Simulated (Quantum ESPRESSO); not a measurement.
Quantum ESPRESSO is run on Sb2Te3 (R-3m, 5 atoms in the cell), and the run fails. The aim is a self-consistent single point with DFT, PBEsol, plane waves, GBRV 1.5 ultrasoft (PBESOL) pseudopotentials.

Input as run:

```fortran
&CONTROL
  calculation = 'scf'
  prefix = 'scf'
  outdir = './tmp/'
  pseudo_dir = './'
  tprnfor = .true.
  tstress = .true.
/
&SYSTEM
  ibrav = 5
  celldm(1) = 20.3814023333
  celldm(4) = 0.921758300546
  nat = 5
  ntyp = 2
  ecutwfc = 40
  ecutrho = 200
  occupations = 'smearing'
  smearing = 'gaussian'
  degauss = 0.0147
/
&ELECTRONS
  conv_thr = 1.0d-10
  mixing_beta = 0.3
/
ATOMIC_SPECIES
Sb   121.7600  sb_pbesol_v1.4.uspp.F.UPF
Te   127.6000  te_pbe_v1.uspp.F.UPF
ATOMIC_POSITIONS {angstrom}
Sb    0.0000000000    0.0000000000   19.0328764068
Sb    0.0000000000    0.0000000000   12.4680775932
Te    0.0000000000    0.0000000000   24.6508510460
Te    0.0000000000    0.0000000000    6.8501029540
Te    0.0000000000    0.0000000000    0.0000000000
K_POINTS {automatic}
5 5 5  1 1 1
```

Output (repeated stretches shortened):

```
           3          10

 %%%%%%%%%%%%%%%%%%%%%%%%%%%%%%%%%%%%%%%%%%%%%%%%%%%%%%%%%%%%%%%%%%%%%%%%%%%%%%
     Error in routine set_dft_from_name (4):
      conflicting values for igcx
 %%%%%%%%%%%%%%%%%%%%%%%%%%%%%%%%%%%%%%%%%%%%%%%%%%%%%%%%%%%%%%%%%%%%%%%%%%%%%%

     stopping ...
```

Question: From the messages shown, name the fault and mend the input.

Answer: The fault is potentials made for another functional; here the program stops on it instead of giving results. To fix it, use potentials made for the functional of the run. The program stopped before any SCF iteration.

An input that runs soundly differs in these lines (not the only fix; some lines may just follow from the change or write a value another way):
```diff
-Te   127.6000  te_pbe_v1.uspp.F.UPF
+Te   127.6000  te_pbesol_v1.uspp.F.UPF
```

With that input, the run converged in 16 iterations: free energy E − TS -6102.8167 eV; Fermi level (on the code's own zero) 7.24 eV; pressure -0.41 GPa; largest force (vector length) 0.184 eV/Å (DFT, PBEsol, plane waves, GBRV 1.5 ultrasoft (PBESOL) pseudopotentials).

On the sound input: the starting cell comes from a database of computed structures (which also holds hypothetical and non-ambient phases and stackings), without a prior relaxation at this level. Its lattice was rescaled by a random factor within 2.5 % of one. The run gives no clean gap (levels at the Fermi energy touch, overlap or are partly filled at this smearing), which alone does not show that the compound is a metal.
